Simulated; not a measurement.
**Response to strain in hypothetical I4_132 B**

The parent structure is B (space group I4_132, No. 214; a = 4.653 Å; a hypothetical phase, not in the database extracts checked). Axes: x, y, z lie along the cube axes.

Strains are applied to the cell and any free atomic positions relax; under biaxial strain the out-of-plane vector relaxes too.

Levels (PAW): PBE (420 eV, spin-orbit coupling left out); PBEsol (420 eV, spin-orbit coupling left out).

The base cell above is that of PBE; each level relaxes its own structures.

```csv
case,"band gap, PBE","band gap, PBEsol"
"biaxial strain −0.78 %, plane normal [110], relaxed out of plane",1.43 eV,[?]
"biaxial strain +1.56 %, plane normal [110], relaxed out of plane",1.39 eV,1.31 eV
isotropic strain +0.21 %,1.48 eV,[?]
isotropic strain +0.25 %,1.48 eV,1.41 eV
tensor shear ε_xz = −0.99 %,1.43 eV,[?]
tensor shear ε_yz = +2.36 %,1.33 eV,1.25 eV
```

Q: What belongs in the blanks?

A: 
- biaxial strain −0.78 %, plane normal [110], relaxed out of plane, band gap, PBEsol: 1.36 eV
- isotropic strain +0.21 %, band gap, PBEsol: 1.41 eV
- tensor shear ε_xz = −0.99 %, band gap, PBEsol: 1.36 eV

PBE lies above PBEsol in every row, by 0.07 eV to 0.08 eV. They put the cases in the same order.

Gaps are read on the SCF mesh and a high-symmetry path. Stability against distortions was not tested.
